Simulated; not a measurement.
Ge, element substitutions

Consider Ge in the diamond structure (space group Fd-3m, No. 227; a = 5.7617 Å).

Each row replaces one element on all its sites; cell and atoms are relaxed.

Level of theory: PBE (plane waves to 420 eV, PAW, spin-orbit coupling left out).

**Question.** Only one of these has a band gap. Which?
A. Ge → Cd
B. Ge → C
C. Ge → Zn

**Answer.** B, Ge → C. Computed: Ge → C: 4.13 eV; Ge → Cd: zero; Ge → Zn: zero

Whether these cells are dynamically stable was not tested. As relaxed here, Cd and Zn are hypothetical phases, not in the database extracts checked. The zero or small gap of Ge can change with the level of theory.

The program is an electronic-structure code.
